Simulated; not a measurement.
The slab is Si(100) 2x1 dimer surface, one row of 4 dimers, 5 layers, bottom layer H-capped and fixed, every top atom capped by H; cell 7.7 x 15.3 Å; about 5 Å thick over the host's atoms, 24 atoms held; the lower dihydride is canted and the layers over it are shifted sideways by a few tenths of an Å, alike in all states. Calculation: PBE-D3(BJ) (plane waves to 420 eV, PAW). Sampling: 2x1x1 k points. Some slab states were started with spin and the others were run without it. Results hold for this slab, coverage and mesh. Energies are static: no zero-point or thermal part. Each state was relaxed from one prepared geometry.

One Cl a cell is brought to Si(100)-2x1:H. Relaxed result near the molecule:

```
atom    x (Å)   y (Å)  z (Å)
------  -----  ------  -----
Si(36)  8.266  10.226  7.023
Si(38)  4.669  10.224  6.401
H(60)   4.608   8.262  9.002
H(61)   8.971   7.995  9.063
H(62)   8.968  12.440  9.081
H(63)   4.601  12.151  9.003
Cl(a0)  6.893  10.219  8.701
```

**Question.** What is the adsorption energy against the free Cl and the slab before, and how much of it is dispersion?

**Answer.** -1.82 eV (negative: bound); the D3 term gives -0.30 eV of it, the free Cl being spin-polarised. The Cl has gone between the dimers to a second-layer Si (Si(36)-Cl(a0) 2.17 Å), while the top Si atoms keep their H; this is not the usual Si-Cl bond on a bare top atom.

This adsorbed start lies 0.12 eV over the lowest one found with the same atoms.
